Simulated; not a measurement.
CrCuO2: ↑↓ start, q = (0, 0, 1/2), 8 atoms

Start from CrCuO2 (space group R-3m, No. 166; a = 2.9638 Å, c = 16.9204 Å (hexagonal axes); ferromagnetic).

Now apply this change: the moments start antiparallel in the pattern ↑↓ in a 8-atom cell (cell doubled with q = (0, 0, 1/2) in the reciprocal basis of the base's primitive rhombohedral cell), and the cell is relaxed again.

Method: PBEsol, no SOC. k-mesh 11×11×7 (Γ-centred); smearing 0.05 eV (Fermi–Dirac), for the changed cell.

The volume per atom decreases by 0.27 Å³ to 10.46 Å³ and the energy falls by 16 meV/atom. The band gap increases by 0.24 eV to 1.16 eV and the gap character (in this cell's own zone, which can be folded) comes out as indirect, M₂ → k = (0.455, 0.455, -0.286) in the run's primitive reciprocal basis. The magnetic state changes from ferromagnetic to antiferromagnetic (moments cancel) and the largest site moment drops by 0.13 μB to 2.25 μB.

Final structure:

```
CELL_PARAMETERS angstrom
      5.81441    -1.47905     0.00000
      5.81441     1.47905     0.00000
     -0.76289     0.00000     4.86582
ATOMIC_POSITIONS crystal
  Cu 0.75000 0.75000 0.75000
  Cu 0.25000 0.25000 0.25000
  Cr 0.50000 0.50000 0.00000
  Cr 0.00000 0.00000 0.50000
  O  0.90967 0.90967 0.80682
  O  0.40967 0.40967 0.30682
  O  0.09033 0.09033 0.19318
  O  0.59033 0.59033 0.69318
```

Other magnetic orders, which the real material may have, were not ruled out. Stability against distortions was not tested. No Hubbard U is applied. The gap of the ferromagnetic start joins edges of opposite spin (a spin-flip gap); that of the antiferromagnetic cell does not. Labels are those of the standard path for the cell's own space group.
